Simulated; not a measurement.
A structure of (SrZrO3)8/(BaHfO3)2 cubic perovskite (001) superlattice on SrZrO3 (SrZrO3 held in this type, which need not be the stable form; untilted, as the cell's symmetry holds it, where a distortion can lie lower) off equilibrium:

```xyz
50
Lattice="4.1721 0.0000 0.0000 0.0000 4.1721 0.0000 0.0000 0.0000 41.8568" Properties=species:S:1:pos:R:3 pbc="T T T"
Sr     0.0000     0.0000     0.0000
O      2.0860     2.0860     0.0000
Zr     2.0860     2.0860     2.0860
O      2.0860     0.0000     2.0860
O      0.0000     2.0860     2.0860
Sr     0.0000     0.0000     4.1721
O      2.0860     2.0860     4.1721
Zr     2.0860     2.0860     6.2581
O      2.0860     0.0000     6.2581
O      0.0000     2.0860     6.2581
Sr     0.0000     0.0000     8.3441
O      2.0860     2.0860     8.3441
Zr     2.0860     2.0860    10.4302
O      2.0860     0.0000    10.4302
O      0.0000     2.0860    10.4302
Sr     0.0000     0.0000    12.5162
O      2.0860     2.0860    12.5162
Zr     2.0860     2.0860    14.6022
O      2.0860     0.0000    14.6022
O      0.0000     2.0860    14.6022
Sr     0.0000     0.0000    16.6883
O      2.0860     2.0860    16.6883
Zr     2.0860     2.0860    18.7743
O      2.0860     0.0000    18.7743
O      0.0000     2.0860    18.7743
Sr     0.0000     0.0000    20.8604
O      2.0860     2.0860    20.8604
Zr     2.0860     2.0860    22.9464
O      2.0860     0.0000    22.9464
O      0.0000     2.0860    22.9464
Sr     0.0000     0.0000    25.0324
O      2.0860     2.0860    25.0324
Zr     2.0860     2.0860    27.1185
O      2.0860     0.0000    27.1185
O      0.0000     2.0860    27.1185
Sr     0.0000     0.0000    29.2045
O      2.0860     2.0860    29.2045
Zr     2.0860     2.0860    31.2905
O      2.0860     0.0000    31.2905
O      0.0000     2.0860    31.2905
Ba     0.0000     0.0000    33.3936
O      2.0860     2.0860    33.3936
Hf     2.0860     2.0860    35.5136
O      2.0860     0.0000    35.5136
O      0.0000     2.0860    35.5136
Ba     0.0000     0.0000    37.6337
O      2.0860     2.0860    37.6337
Hf     2.0860     2.0860    39.7537
O      2.0860     0.0000    39.7537
O      0.0000     2.0860    39.7537
```

Computed with PBE (plane waves to 420 eV, PAW). Spin–orbit coupling is left out. Its k-point mesh 6×6×1, Fermi–Dirac width 0.01 eV.

Task: What forces act on the atoms (eV/Å, in the order given), and what is the pressure?

Result: 
| atom | Fx | Fy | Fz |
|---|---|---|---|
| Sr1 | 0.000 | 0.000 | -0.007 |
| O2 | 0.000 | 0.000 | -0.486 |
| Zr3 | 0.000 | 0.000 | -0.031 |
| O4 | 0.000 | 0.000 | 0.007 |
| O5 | 0.000 | 0.000 | 0.007 |
| Sr6 | 0.000 | 0.000 | -0.003 |
| O7 | 0.000 | 0.000 | -0.011 |
| Zr8 | 0.000 | 0.000 | -0.001 |
| O9 | 0.000 | 0.000 | 0.001 |
| O10 | 0.000 | 0.000 | 0.001 |
| Sr11 | 0.000 | 0.000 | -0.001 |
| O12 | 0.000 | 0.000 | 0.000 |
| Zr13 | 0.000 | 0.000 | -0.001 |
| O14 | 0.000 | 0.000 | 0.000 |
| O15 | 0.000 | 0.000 | 0.000 |
| Sr16 | 0.000 | 0.000 | 0.000 |
| O17 | 0.000 | 0.000 | 0.001 |
| Zr18 | 0.000 | 0.000 | -0.001 |
| O19 | 0.000 | 0.000 | 0.000 |
| O20 | 0.000 | 0.000 | 0.000 |
| Sr21 | 0.000 | 0.000 | 0.000 |
| O22 | 0.000 | 0.000 | 0.001 |
| Zr23 | 0.000 | 0.000 | -0.001 |
| O24 | 0.000 | 0.000 | 0.000 |
| O25 | 0.000 | 0.000 | 0.000 |
| Sr26 | 0.000 | 0.000 | 0.000 |
| O27 | 0.000 | 0.000 | 0.001 |
| Zr28 | 0.000 | 0.000 | -0.001 |
| O29 | 0.000 | 0.000 | 0.000 |
| O30 | 0.000 | 0.000 | 0.000 |
| Sr31 | 0.000 | 0.000 | 0.000 |
| O32 | 0.000 | 0.000 | 0.003 |
| Zr33 | 0.000 | 0.000 | -0.003 |
| O34 | 0.000 | 0.000 | -0.001 |
| O35 | 0.000 | 0.000 | -0.001 |
| Sr36 | 0.000 | 0.000 | -0.005 |
| O37 | 0.000 | 0.000 | 0.047 |
| Zr38 | 0.000 | 0.000 | -0.027 |
| O39 | 0.000 | 0.000 | -0.200 |
| O40 | 0.000 | 0.000 | -0.200 |
| Ba41 | 0.000 | 0.000 | 0.022 |
| O42 | 0.000 | 0.000 | 0.452 |
| Hf43 | 0.000 | 0.000 | 0.035 |
| O44 | 0.000 | 0.000 | -0.005 |
| O45 | 0.000 | 0.000 | -0.005 |
| Ba46 | 0.000 | 0.000 | 0.010 |
| O47 | 0.000 | 0.000 | -0.034 |
| Hf48 | 0.000 | 0.000 | 0.047 |
| O49 | 0.000 | 0.000 | 0.193 |
| O50 | 0.000 | 0.000 | 0.193 |

Pressure: 0.28 GPa.
